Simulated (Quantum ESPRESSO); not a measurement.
# Variants of one calculation on ZnNi3C (Pm-3m, 5 atoms in the cell)

```yaml
crystal:
  lattice:
    - [3.84835, 0.00000, 0.00000]
    - [0.00000, 3.84835, 0.00000]
    - [0.00000, 0.00000, 3.84835]
  atoms:
    - { symbol: Zn, position: [0.00000, 0.00000, 0.00000] }
    - { symbol: Ni, position: [0.00000, 0.50000, 0.50000] }
    - { symbol: Ni, position: [0.50000, 0.00000, 0.50000] }
    - { symbol: Ni, position: [0.50000, 0.50000, 0.00000] }
    - { symbol: C, position: [0.50000, 0.50000, 0.50000] }
```

Base run A: PBEsol, PSlibrary PAW (PBE) pseudopotentials run with Quantum ESPRESSO, self-consistent single point.

Its settings: ecutwfc = 50 Ry; ecutrho = 400 Ry; occupations = smearing; smearing = mp; degauss = 0.0036749 Ry; input_dft = pbesol; K_POINTS = automatic 7 7 7 0 0 0; conv_thr = 1e-10 Ry.

The starting cell comes from a database of computed structures (which also holds hypothetical and non-ambient phases and stackings), without a prior relaxation at this level. Its lattice was rescaled by a random factor within 2.5 % of one. Spin polarisation is off. In the base run, with a pressure of about -19 GPa the cell is away from its equilibrium volume at this level.

ΔF is the free energy per atom less that of run A. A dash stands where there is no value to compare (another energy zero or no entropy term, no result, no spin, no clean gap, or a mesh too coarse for one). Total energies depend on the potentials, the functional and any Hubbard or dispersion term, so they are compared only between runs that share all of them.

Runs:
- B: opposed starting moments (0 2 -2 2 0 μB); nspin: default → 2 (the same mesh; the opposed moments lower the symmetry, so more k-points are inequivalent)
- C: lattice scaled by 1.015
- D: nosym: default → true
- E: 3 x 1 x 1 supercell, mesh divided and rounded up; K_POINTS: automatic 7 7 7 0 0 0 → automatic 3 7 7 0 0 0
- F: degauss: 0.0036749 Ry → 0.0073499 Ry; K_POINTS: automatic 7 7 7 0 0 0 → automatic 8 8 8 0 0 0
- G: degauss: 0.0036749 Ry → 0.011025 Ry
- H: input_dft: pbesol → vdw-df2 [vdW-DF2]
- I: ecutrho: 400 Ry → 100 Ry
- J: input_dft: pbesol → vdw-df-cx [vdW-DF-cx]
- K: ecutwfc: 50 Ry → 100 Ry; ecutrho: 400 Ry → default; input_dft: pbesol → default; pseudopotentials: {Zn: Zn.pbe-dn-kjpaw_psl.1.0.0.UPF, Ni: Ni.pbe-n-kjpaw_psl.1.0.0.UPF, C: C.pbe-n-kjpaw_psl.1.0.0.UPF} → {Zn: Zn.upf, Ni: Ni.upf, C: C.upf} (PseudoDojo standard norm-conserving, made for PBEsol, so the functional is still PBEsol)

```csv
run,ΔF (meV/atom),pressure (GPa),k-points,valence electrons
A,0.00,-18.71,20,46
B,–,-18.71,40,46
C,65.6,-24.08,20,46
D,0.00,-18.71,172,46
E,0.59,-18.68,20,138
F,0.86,-18.62,35,46
G,0.75,-18.71,20,46
H,–,1.20,20,46
I,-15.7,-17.53,20,46
J,–,-17.86,20,46
K,–,-17.68,20,78
```

Run C against A: The free energy rises by 65.6 meV/atom and the pressure goes from -18.71 to -24.08 GPa.

Run I against A: The free energy goes down by 15.7 meV/atom and the pressure goes from -18.71 to -17.53 GPa. Both shifts are numerical errors: at 100 Ry the density cutoff is only twice ecutwfc, too low to hold the full density.
